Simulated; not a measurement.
**Alloy series in PtS2**

Take PtS2 in the CdI2 type structure (space group P-3m1, No. 164; a = 3.552 Å, c = 5.128 Å; layered, stacked along the Cartesian z axis) as the base.

The other end (x = 1) is PtP2 (space group P-3m1, No. 164; a hypothetical phase, not in the database extracts checked; no longer layered once relaxed, as P–P contacts of 2.48 Å join the layers): 14.90 Å³/atom, gap zero; this end may not be an ambient phase.

P replaces a fraction x of S; each row is one arrangement (x, atoms in the cell, starting space group or random), fully relaxed.

All numbers come from r2SCAN+rVV10, spin-orbit coupling left out.

Notes on the quantities. mixing energy: to 0.01 eV only: unlike meshes or grids; against an end that may be hypothetical; deviation of the volume from the linear: Vegard-type) interpolation.

| change | mixing energy | shortest interatomic distance | deviation of the volume from the linear | density |
|---|---|---|---|---|
| base | – | 238.9 pm | – | 7.68 g/cm³ |
| x(P) = 0.25, 6 atoms, Pm | -0.01 eV/atom | 224.5 pm | [?] | 8.25 g/cm³ |
| x(P) = 0.25, 6 atoms, P3m1 | [?] | 235.5 pm | [?] | 8.32 g/cm³ |
| x(P) = 0.5, 6 atoms, P-3m1 | +0.08 eV/atom | 238.8 pm | +1.7 % | 8.37 g/cm³ |
| x(P) = 0.5, 6 atoms, P2_1/m | -0.06 eV/atom | 216.5 pm | +4.0 % | 8.18 g/cm³ |

Some entries are withheld; estimate them.


- x(P) = 0.25, 6 atoms, Pm, deviation of the volume from the linear: -2.1 %
- x(P) = 0.25, 6 atoms, P3m1, mixing energy: +0.04 eV/atom
- x(P) = 0.25, 6 atoms, P3m1, deviation of the volume from the linear: -3.0 %

These are small ordered cells, not random alloys; other orderings at the same x differ. With Pt present, leaving out spin-orbit coupling can change the band edges. Stability against distortions was not tested. All final runs are without spin polarisation. An odd electron count without spin: Pt2PS3. Under x(P) = 0.5, 6 atoms, P2_1/m the cell changed shape so far that it is another structure. In this cell and in the Pm cell at x(P) = 0.25, the shortest distance is a P–S bond between neighbouring layers, so neither is still a layered CdI2-type structure.
